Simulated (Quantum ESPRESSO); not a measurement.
Quantum ESPRESSO 7.5 runs on several systems. Levels: (1) DFT, PBE, plane waves, SSSP 1.1.2 efficiency PBE; (2) DFT, PBE, plane waves, PseudoDojo 0.5 standard norm-conserving PBE (local tails restored to the Coulomb form). Common settings: task = scf, occupations = smearing, smearing = mv, degauss = 0.02 Ry, tprnfor = true, tstress = false, diagonalization = david (default), mixing_mode = plain (default), mixing_beta = 0.7 (default), mixing_ndim = 8 (default).

One run each, counts alone.

```csv
no.,system,kind,level,k_points,ecutwfc,ecutrho,conv_thr,-nk,cell edges (Å),k-points computed,bands,electrons,layout,SCF iterations
1,"W(110) slab of 3 layers, 1x1, unrelaxed, 3 atoms","metal, slab or sheet",(1),9×9×1,45 Ry,360 Ry,3e-09 Ry,4,"3.2×2.7×20.5, vacuum 16",25,25,42,8 ranks,12
2,"bcc Ta, atoms displaced, 2 atoms","metal, bulk",(2),5×9×9,58 Ry,232 Ry,2e-09 Ry,8,5.7×2.9×2.9,383,17,26,8 ranks,9
3,"Pt(111) slab of 4 layers, 1x1, unrelaxed, 4 atoms","metal, slab or sheet",(2),7×7×1,84 Ry,336 Ry,4e-09 Ry,8,"2.8×2.8×15.8, vacuum 9",8,43,72,8 ranks,12
4,"hcp Mg, atoms displaced (Mg8), 8 atoms","metal, bulk",(1),4×4×4,45 Ry,360 Ry,8e-09 Ry,8,6.4×6.4×5.2,36,12,16,8 ranks,11
5,"Al(100) slab of 13 layers, 1x1 (Al13), unrelaxed, 13 atoms","metal, slab or sheet",(2),9×9×1,40 Ry,160 Ry,1.3e-08 Ry,8,"2.9×2.9×40.3, vacuum 16",15,24,39,8 ranks,26
6,"hcp Mg with a vacancy, atoms displaced (Mg15), unrelaxed at the host's lattice constant, 15 atoms","metal, bulk",(1),3×3×2,45 Ry,360 Ry,1.5e-08 Ry,4,6.4×6.4×10.4,10,19,30,8 ranks,14
7,"Al(111) slab of 3 layers, 1x1, atoms displaced, unrelaxed, 3 atoms","metal, slab or sheet",(1),16×16×1,45 Ry,360 Ry,3e-09 Ry,8,"2.9×2.9×13.7, vacuum 9",130,9,9,8 ranks,11
8,"Al(100) slab of 11 layers, 1x1, atoms displaced (Al11), unrelaxed, 11 atoms","metal, slab or sheet",(2),5×5×1,40 Ry,160 Ry,1.1e-08 Ry,8,"2.9×2.9×44.2, vacuum 24",13,21,33,8 ranks,33
```

Changes, each made alone in every run:
A. mixing_mode: plain (default) → TF; mixing_beta: 0.7 (default) → 0.2
B. mixing_mode: plain (default) → TF
C. mixing_ndim: 8 (default) → 2

Task: Where does each change help in SCF iterations, and where does it hurt (bar: more than 25 %, and three iterations or more)?

Result: 
- A helps for no system and costs for 1, 2, 3, 4, 5, 6, 7, 8. Ratios by kind (metal, slab or sheet: 1.7 to 3.5; metal, bulk: 1.3 to 2.9).
- B helps for no system and costs for 1, 6; within the bar: 2, 3, 4, 5, 7, 8. Ratios by kind (metal, slab or sheet: 0.97 to 1.8; metal, bulk: 0.78 to 2.9).
- C helps for no system and costs for 3, 6, 7; within the bar: 1, 2, 4; cut by our time limit: 5, 8. Ratios by kind (metal, slab or sheet: 1.2 to 1.6; metal, bulk: 1.0 to 2.4).

| no. | before | A (ratio) | B (ratio) | C (ratio) |
|---|---|---|---|---|
| 1 | 12 | 41 (3.4) | 21 (1.8) | 15 (1.2) |
| 2 | 9 | 12 (1.3) | 7 (0.78) | 11 (1.2) |
| 3 | 12 | 23 (1.9) | 15 (1.2) | 19 (1.6) |
| 4 | 11 | 21 (1.9) | 9 (0.82) | 11 (1.0) |
| 5 | 26 | 52 (2.0) | 28 (1.1) | cut by our time limit |
| 6 | 14 | 40 (2.9) | 40 (2.9) | 33 (2.4) |
| 7 | 11 | 38 (3.5) | 12 (1.1) | 15 (1.4) |
| 8 | 33 | 57 (1.7) | 32 (0.97) | cut by our time limit |

Pairs with a ratio agree in their result (bars such as 1.0 meV/atom in energy, 10 meV/Å in forces (largest component)).
